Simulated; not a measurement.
Input:

End structure of the (10-11) surface of crystalline InGaZnO4 (ordered Ga and Zn layers) in its 1x1 cell (cut with top plane O + Zn, bottom plane Ga + O), relaxed from an ideal cut (the real face may reconstruct), with unlike faces, outermost plane spacing 0.22 Å in the ideal cut, from a spin-polarised start:

```yaml
crystal:
  lattice:
    - [3.35600, 0.00000, 0.00000]
    - [-1.67800, 8.75750, 0.00000]
    - [0.00000, 0.00000, 29.50000]
  atoms:
    - { symbol: O, position: [0.06002, 0.12002, 0.27040] }
    - { symbol: Ga, position: [0.16306, 0.32605, 0.29034] }
    - { symbol: O, position: [0.26807, 0.53612, 0.28852] }
    - { symbol: In, position: [0.50206, 0.00413, 0.30445] }
    - { symbol: O, position: [0.64854, 0.29702, 0.32031] }
    - { symbol: Zn, position: [0.80781, 0.61561, 0.31920] }
    - { symbol: O, position: [0.92395, 0.84792, 0.32499] }
    - { symbol: O, position: [0.53309, 0.06619, 0.37605] }
    - { symbol: Ga, position: [0.64880, 0.29758, 0.38489] }
    - { symbol: O, position: [0.76245, 0.52490, 0.38553] }
    - { symbol: In, position: [0.96455, 0.92911, 0.40232] }
    - { symbol: O, position: [0.14305, 0.28609, 0.41552] }
    - { symbol: Zn, position: [0.28605, 0.57210, 0.42239] }
    - { symbol: O, position: [0.39872, 0.79746, 0.42957] }
    - { symbol: O, position: [0.01553, 0.03106, 0.47115] }
    - { symbol: Ga, position: [0.12792, 0.25584, 0.48126] }
    - { symbol: O, position: [0.24226, 0.48451, 0.48581] }
    - { symbol: In, position: [0.44889, 0.89779, 0.50114] }
    - { symbol: O, position: [0.62234, 0.24468, 0.51265] }
    - { symbol: Zn, position: [0.77029, 0.54057, 0.52072] }
    - { symbol: O, position: [0.88291, 0.76583, 0.52890] }
    - { symbol: O, position: [0.49874, 0.99750, 0.56973] }
    - { symbol: Ga, position: [0.61061, 0.22122, 0.57952] }
    - { symbol: O, position: [0.72392, 0.44785, 0.58281] }
    - { symbol: In, position: [0.93596, 0.87193, 0.60052] }
    - { symbol: O, position: [0.10174, 0.20348, 0.61121] }
    - { symbol: Zn, position: [0.25351, 0.50703, 0.61586] }
    - { symbol: O, position: [0.36624, 0.73249, 0.62508] }
    - { symbol: O, position: [0.97779, 0.95558, 0.67317] }
    - { symbol: Ga, position: [0.09263, 0.18527, 0.67958] }
    - { symbol: O, position: [0.21310, 0.42621, 0.67776] }
    - { symbol: In, position: [0.40069, 0.80140, 0.69702] }
    - { symbol: O, position: [0.60409, 0.20819, 0.70781] }
    - { symbol: Zn, position: [0.73168, 0.46336, 0.70833] }
    - { symbol: O, position: [0.84150, 0.68301, 0.72432] }
```

Set-up: 35 atoms, Ga5In5O20Zn5, 13.2 Å thick at the start; mesh 8x3x1; 0.025 eV smearing; dipole correction on; all atoms relaxed; held to the part of the start's symmetry that mesh and held atoms allow; spin-polarised from one start with parallel moments (other orders not tried), no spin-orbit, no U. The starting moment vanished.

Problem. What is the computed gap of the slab on its k-mesh (PBE)?

Solution. 0.34 eV

Problem. Predict the highest filled level below the top vacuum level from PBE.

Solution. 6.09 eV

Problem. What is the computed surface energy (mean of two unlike faces) (PBE)?

Solution. 0.83 J/m²
